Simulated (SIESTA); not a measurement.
# Short convergence ladders for ZnS (P3m1, 4 atoms in the cell)

```
CELL_PARAMETERS angstrom
      1.90045    -3.29168     0.00000
      1.90045     3.29168     0.00000
      0.00000     0.00000     6.22870
ATOMIC_POSITIONS crystal
  Zn 0.66667 0.33333 0.50803
  Zn 0.33333 0.66667 0.00000
  S  0.66667 0.33333 0.87500
  S  0.33333 0.66667 0.37500
```

Base method: GGA PBEsol, numerical atomic orbitals TZP, PseudoDojo PBEsol standard norm-conserving potentials (rewritten from UPF to PSML) run with SIESTA.

Base settings: XC.functional = GGA; XC.authors = PBEsol; potentials = PseudoDojo PBEsol standard; PAO.BasisSize = TZP; PAO.EnergyShift = 0.005 Ry; MeshCutoff = 350 Ry; kgrid.MonkhorstPack = 3 3 2; OccupationFunction = FD; ElectronicTemperature = 20 meV; MaxSCFIterations = 150.

Core times come from one kind of shared machine, to one figure; runs under 30 s give none.

**The setting basis size**

Moved along: PAO.BasisSize.

The second cell is the first with its lattice scaled by 0.98.

The mesh stays at the base's, so the ladder's end is converged at best in this setting alone.

The sets are ordered by size and need not be nested.

Only quantities that move along the ladder and can be compared are tabulated; the gap is left out on so coarse a mesh.

```tsv
basis (functions)	energy of the compressed cell less the first (meV/atom)	pressure (GPa)	largest difference of a force vector from the last step's (eV/Å)
SZ (28)	31.69	1.22	0.202
SZP (44)	2.56	-2.41	0.038
DZ (48)	55.55	4.72	0.166
DZP (64)	25.69	0.86	0.006
TZP (84)	26.41	1.01	0.000
```

Coarsest basis (functions) that holds the energy of the compressed cell less the first within 2 meV/atom of the last step, with all finer ones: DZP (64); the step before is off by 29 meV/atom.

Coarsest basis (functions) that holds the forces within 0.02 eV/Å of the last step, with all finer ones: DZP (64); the step before is off by 0.17 eV/Å.

Coarsest basis (functions) that holds the pressure within 1 GPa of the last step, with all finer ones: DZP (64); the step before is off by 3.7 GPa.

**The relaxed cell against the cutoff**

On ZnS (P6_3mc, 4 atoms in the cell): atoms on their sites.

In this ladder: MD.TypeOfRun = CG; MD.Steps = 40; MD.MaxForceTol = 0.02 eV/Ang; MD.VariableCell = true; MD.MaxStressTol = 0.05 GPa.

The k-mesh stays at the base's, so the ladder's end is converged at best in this setting alone.

Only quantities that move along the ladder and can be compared are tabulated; the gap is left out on so coarse a mesh.

| MeshCutoff | relaxed volume (Å³/atom) | relaxation steps | core time / last (rough) |
|---|---|---|---|
| 175 Ry (181 Ry used) | 19.767 | 13 | 0.3 |
| 210 Ry (211 Ry used) | 19.775 | 11 | 0.3 |
| 245 Ry (255 Ry used) | 19.764 | 12 | 0.3 |
| 298 Ry (324 Ry used) | 19.743 | 11 | 0.4 |
| 350 Ry (375 Ry used) | 19.735 | 12 | 0.5 |
| 420 Ry (463 Ry used) | 19.728 | 12 | 0.7 |
| 525 Ry (576 Ry used) | 19.729 | 10 | 0.7 |
| 700 Ry (723 Ry used) | 19.718 | 11 | 1 |

Coarsest MeshCutoff that holds the relaxed volume within 0.039 Å³/atom of the last step, with all finer ones: 298 Ry (324 Ry used), at about 0.4 of the last step's time; the step before is off by 0.046 Å³/atom.

At the lowest cutoff the cell relaxes to a volume 0.2 % larger than at the highest.

On the base run: the starting cell has typed, rounded lattice constants, without a prior relaxation at this level. Its lattice was rescaled by up to half a per cent. One atom was moved a little off its site on purpose. Values carry the incompleteness of an atom-centred basis.

Left out of this page: 1 run of the series failed or unconverged.
